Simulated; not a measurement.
Worked example: self-consistent single point of SiO2 (P3_121, 9 atoms in the cell) in the unnamed code.

Method: HSE06, PAW files made with PBE (plane waves; the unnamed code).

```
SiO2
1.0
    4.90268     0.00000     0.00000
   -2.45134     4.24585     0.00000
    0.00000     0.00000     5.41772
Si O
3 6
Cartesian
  1.30188   2.25493   0.00000
  2.29892   0.00000   1.80591
 -1.14946   1.99092   3.61182
  0.30654   1.75519   4.25232
  0.77803   3.63372   0.64050
 -1.08457   3.10278   2.44641
  1.36677   1.14307   1.16541
  2.75788   2.49066   4.77722
  3.22937   0.61212   2.97131
```

Reference input (self-consistent single point, DFT, HSE06, plane waves, PAW files made with PBE): basis.ecutwfc = 420 eV; kpoints.mp_grid.grid = 4 4 3; hamiltonian.xc = hse06; hamiltonian.pseudopotentials = {kind: paw} (the program's default PAW files); scf.occupations.method = fixed. This run's input differs from it in these lines:

Unnamed-code input:
```diff
@@ -19,3 +19,3 @@
 kpoints:
-  mp_grid: { grid: [4, 4, 3] }
+  mp_grid: { grid: [3, 3, 3] }
 hamiltonian:
```

Log, with long lists cut:

```
   [... inner SCF lines left out ...]
SCF 1 stopped early in 5 iterations: F = -5322.159761 eV  dr2 = 1.22e-3
Functional: x = pbe(κ = 0.804, μ = 0.2195149727645171) + 0.25 (exact − pbe) at short range (hse, ω = 0.20786987370883472 Å⁻¹), c = pbe(β = 0.06672455060314922); HSE06 as pw.x's `hse` composes it (authors' and Libxc's form: `xc: wpbeh`)
Exchange kernel: α = 0.2500, screened, ω = 0.2079 Å⁻¹, Wigner–Seitz truncation, v(0) = 1023.9341 eV·Å³, q-mesh 3×3×3, nearest image of the exchange supercell L = 14.71 Å, pair-density grid 24×24×27, without the augmentation charges, whose exchange [...]
SCF 2 stopped early in 6 iterations: F = -5323.265063 eV  dr2 = 5.60e-7
hybrid outer 1: dexx = +1.599e-2 eV, tail = 2.75e-5 eV
Exchange kernel: α = 0.2500, screened, ω = 0.2079 Å⁻¹, Wigner–Seitz truncation, v(0) = 1023.9341 eV·Å³, q-mesh 3×3×3, nearest image of the exchange supercell L = 14.71 Å, pair-density grid 24×24×27, without the augmentation charges, whose exchange [...]
SCF 3 converged in 3 iterations: F = -5323.265264 eV  dr2 = 4.28e-9
hybrid outer 2: dexx = +2.581e-7 eV, tail = 2.20e-8 eV, Δε = 7.94e-4 eV (about 2.62e-5 eV left of the loop's levels), ΔF = 1.46e-3 eV/Å (tail 4.12e-4)
hybrid SCF converged: 2 outer / 9 inner (+5 warm-up), last move |dexx| = 2.58e-7 eV, tail = 2.20e-8 eV
Stability not checked (fock_operator)
Free energy (F): -5323.265264 eV
Frozen-core exchange: fock
Internal energy: -5323.265264 eV  (E = F + TS)
E sigma→0 (E₀):  -5323.265264 eV
Fermi energy:    1.198629 eV
--- Forces (eV/Å), atoms counted from 1 ---
  atom   1  Si    -0.00494909    -0.00857208     0.00000000
  atom   2  Si     0.00989819    -0.00000000     0.00000000
  atom   3  Si    -0.00494909     0.00857208    -0.00000000
  atom   4  O      0.00396175    -0.03077209    -0.01584673
   [... lines left out ...]
  atom   9  O      0.02466854    -0.01881703     0.01584673
--- Stress (GPa, compression-positive) ---
        1.870233       0.000000       0.000000
        0.000000       1.870233       0.000000
        0.000000       0.000000       1.544980
  P = ⅓ Tr σ = 1.7618 GPa (17.618 kbar)
  The stress holds the Pulay correction. Without it, at fixed plane waves, as pw.x and ABINIT print it: P = 1.5278 GPa
```

The run converged, with 14 iterations in all over 3 SCF loops. Against the reference run the free energy is nearly the same (within 1 meV/atom), the pressure stays at 1.76 GPa, the largest force stays at 0.035 eV/Å and the gap on the mesh goes from 7.869 to 7.843 eV.

The starting cell comes from a database of computed structures (which also holds hypothetical and non-ambient phases and stackings), without a prior relaxation at this level. Its lattice was rescaled by a random factor within 2.5 % of one. The unnamed code's pressure includes its estimate of the finite-basis (Pulay) stress.

Cost on one core of a shared machine: roughly 30 s.
